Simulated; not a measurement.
Cell and atoms of amorphous Ge-Sb-Te (Ge$_{8}$Sb$_{16}$Te$_{32}$):

```
CELL_PARAMETERS angstrom
     12.20259     0.00000     0.00000
      0.00000    12.20259     0.00000
      0.00000     0.00000    12.20259
ATOMIC_POSITIONS crystal
  Ge 0.03175 0.77417 0.02693
  Ge 0.82354 0.43959 0.85729
  Ge 0.50433 0.15440 0.28787
  Ge 0.32258 0.32535 0.74889
  Ge 0.99225 0.66420 0.34128
  Ge 0.73438 0.90481 0.17951
  Ge 0.33399 0.38939 0.43962
  Ge 0.88209 0.04444 0.43197
  Sb 0.09773 0.53721 0.64361
  Sb 0.64480 0.94125 0.59700
  Sb 0.44818 0.33751 0.93987
  Sb 0.98775 0.33442 0.49306
  Sb 0.02855 0.05202 0.25812
  Sb 0.21114 0.06763 0.82414
  Sb 0.95490 0.15371 0.78680
  Sb 0.33902 0.08816 0.53166
  Sb 0.58369 0.86623 0.88674
  Sb 0.55865 0.60088 0.08704
  Sb 0.30140 0.61988 0.21694
  Sb 0.08025 0.37749 0.09607
  Sb 0.60815 0.17571 0.86586
  Sb 0.63367 0.47738 0.37932
  Sb 0.97674 0.84909 0.65047
  Sb 0.36155 0.95707 0.15044
  Te 0.68050 0.21759 0.42006
  Te 0.58749 0.06070 0.08028
  Te 0.80964 0.83299 0.45983
  Te 0.85608 0.53643 0.47658
  Te 0.73968 0.74058 0.02576
  Te 0.58365 0.73540 0.69048
  Te 0.21700 0.55297 0.00849
  Te 0.38830 0.78186 0.99079
  Te 0.15709 0.82689 0.21244
  Te 0.32712 0.55182 0.71703
  Te 0.24545 0.13350 0.04366
  Te 0.25634 0.16331 0.32359
  Te 0.90627 0.25860 0.27458
  Te 0.49063 0.27030 0.56560
  Te 0.06367 0.08114 0.56339
  Te 0.14526 0.84558 0.83669
  Te 0.91390 0.97590 0.06360
  Te 0.10763 0.35386 0.83260
  Te 0.57282 0.70001 0.30712
  Te 0.94271 0.64753 0.77757
  Te 0.41847 0.59772 0.50221
  Te 0.81575 0.29463 0.65809
  Te 0.70932 0.42037 0.15712
  Te 0.13742 0.72908 0.50424
  Te 0.82449 0.24332 0.97314
  Te 0.43718 0.38823 0.24064
  Te 0.59783 0.49494 0.84379
  Te 0.80742 0.96094 0.79516
  Te 0.90449 0.53547 0.08201
  Te 0.13154 0.48279 0.31242
  Te 0.47898 0.94432 0.41252
  Te 0.43873 0.02727 0.76415
```

Level of theory: PBE, scalar-relativistic without spin-orbit coupling, PAW (unnamed code default set, large-core Te) (plane waves to 420 eV). Neutral PBE cell, which sets pressure and energy (the geometry was relaxed on one k-point at (1/4, 1/4, 1/4)): sampling: a 2×2×2 Γ-centred mesh; Fermi-Dirac width 0.05 eV; no spin polarisation.

Preparation: random packing, a CHGNet melt and quench, and a DFT relaxation. It is a model cell: composition and starting density were chosen by hand, and all elements were melted together. No dispersion term was used. Its density started from a set value of 6.04 and ended at 6.04 g/cm³. The quench (nominally 170 K/ps over its main leg) was far faster than any real one, so the model tends to hold more defects than a real film. One small periodic cell is one sample of the glass; other quenches scatter about these values. The volume was held where the preparation left it.

**Question.** Give the pressure and the spacing of the highest filled and lowest empty levels.

**Answer.** 
```json
{
  "Pressure on a 2×2×2 Γ-centred mesh": "16.6 kbar",
  "Largest force and stress component on that mesh (the relaxation ran on one k-point at (1/4, 1/4, 1/4))": "0.17 eV/Å and 1.9 GPa",
  "Gap on a 2×2×2 Γ-centred mesh (PBE)": "within the smearing (under twice its width)"
}
```

**Question.** At PBE and the zone centre, how localised are the states just below and above the Fermi level (participation number: the atoms over which a state spreads)?

**Answer.** The highest filled state is spread over 24.6 atoms' worth, largest on Te36, with weights by element (charge in smoothed Voronoi cells) Te 0.58, Sb 0.28, Ge 0.13. The lowest empty state is spread over 37.1 atoms' worth, largest on Sb21, with weights by element (charge in smoothed Voronoi cells) Te 0.57, Sb 0.31, Ge 0.13.

The levels at the Fermi energy are partly filled. So small a spacing in one fast-quenched cell at PBE doesn't show the material to be a metal.

Neighbours within Ge-Ge 2.85 Å, Ge-Sb 3.00 Å, Ge-Te 3.18 Å, Sb-Sb 3.34 Å, Sb-Te 3.42 Å, Te-Te 3.31 Å count as bonded.
